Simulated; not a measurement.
Take MoSe$_{2}$ in the 2H-MoS2 type structure (space group P6_3/mmc, No. 194; a = 3.3049 Å, c = 13.0914 Å; layered, stacked along the Cartesian z axis) as the base. Axes: x lies along a and z along c of the hexagonal cell.

The values are results of an electronic-structure code, r2SCAN+rVV10, PAW, cutoff 500 eV, no spin-orbit coupling, earlier PAW set, not measurements.

Before the change:

* **Volume per atom**: 20.64 Å³

One thing is altered: compressive biaxial strain of 3.43 % in the plane normal to [001], as in epitaxy on a mismatched substrate; the out-of-plane cell vector and the atoms relax.

Problem. How does this affect the volume per atom?

Solution. The volume per atom decreases by 1.07 Å³ to 19.57 Å³.

No phonon test of stability was made.
